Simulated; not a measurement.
## A computed series for Tl: response to strain

Consider Tl in the hcp (Mg type) structure (space group P6_3/mmc, No. 194; a = 3.476 Å, c = 5.472 Å; relaxed with 0.1 eV smearing).

Strains are applied to the cell and any free atomic positions relax.

All numbers come from PBEsol (PAW, no spin-orbit coupling).

Candidates:
(a) isotropic strain −0.50 %
(b) isotropic strain −2.00 %
(c) isotropic strain +3.00 %

Notes on the quantities. energy relative to the base: free energy F.

Question: Order them by energy relative to the base, highest first.

Answer: (c) isotropic strain +3.00 % (+23 meV/atom), (b) isotropic strain −2.00 % (+13 meV/atom), (a) isotropic strain −0.50 % (+0.7 meV/atom)

No phonon test of stability was made.
